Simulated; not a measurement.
Starting structure for Si on the 1x1 (110) surface of zinc-blende GaAs (cut with top plane As + Ga), one in a 2x1 cell, started at the site 'hollow As'.

Host crystal: zinc-blende GaAs, with a band gap (PBE, scalar-relativistic without spin-orbit coupling).

```xyz
21
Lattice="8.1256 0.0000 0.0000 0.0000 5.7457 0.0000 0.0000 0.0000 27.5000" Properties=species:S:1:pos:R:3 pbc="T T T"
As     0.0000     4.3789     9.4555
As     4.0628     4.3789     9.4555
Ga     2.0314     3.1768    10.1415
Ga     6.0942     3.1768    10.1415
As     2.0314     1.3033    11.7237
As     6.0942     1.3033    11.7237
Ga     0.0000    -0.1442    11.6457
Ga     4.0628    -0.1442    11.6457
As     0.0000     4.2233    13.7501
As     4.0628     4.2233    13.7501
Ga     2.0314     2.7660    13.7499
Ga     6.0942     2.7660    13.7499
As     2.0314     1.3034    15.7762
As     6.0942     1.3034    15.7762
Ga     0.0000    -0.1441    15.8545
Ga     4.0628    -0.1441    15.8545
As     0.0000     4.3788    18.0446
As     4.0628     4.3788    18.0446
Ga     2.0314     3.1768    17.3585
Ga     6.0942     3.1768    17.3585
Si     0.0000     3.1768    20.0846
```

Calculation: PBE (plane waves to 420 eV, PAW).

Model: 21-atom slab, 8.6 Å thick at the start under the adsorbate (thin: gaps and levels are the slab's own), 3x4x1 mesh, Fermi-Dirac 0.01 eV, dipole correction, 8 atoms held, the rest relaxed; held to the start's symmetry, so lower structures may exist; spin-polarised, no spin-orbit, no U, no dispersion correction. Held atoms (counted from 1): 1, 2, 3, 4, 5, 6, 7, 8.

Task: Which atoms move most when this structure relaxes, how far, and what energy is gained?

Result: the energy falls by 1.34 eV. The run ends with a moment of 0.0 μB a cell. At the end it is bonded to As + 2 Ga. In PBE this state lies 0.08 eV over the lowest of the starts that converged ('bridge As-Ga (span 5.0 Å)'). Moves over a fifth of the largest (Å, atoms counted from 1):

```
atom     Δx     Δy     Δz
----  -----  -----  -----
Si21   0.00  -0.97  -1.28
Ga19   0.03  -0.19   0.31
Ga20  -0.03  -0.19   0.31
```

Path of the relaxation:

```tsv
step	E − E_final (eV)
1	1.342
2	1.139
4	0.650
5	0.341
7	0.068
8	0.022
10	0.001
11	0.000
```
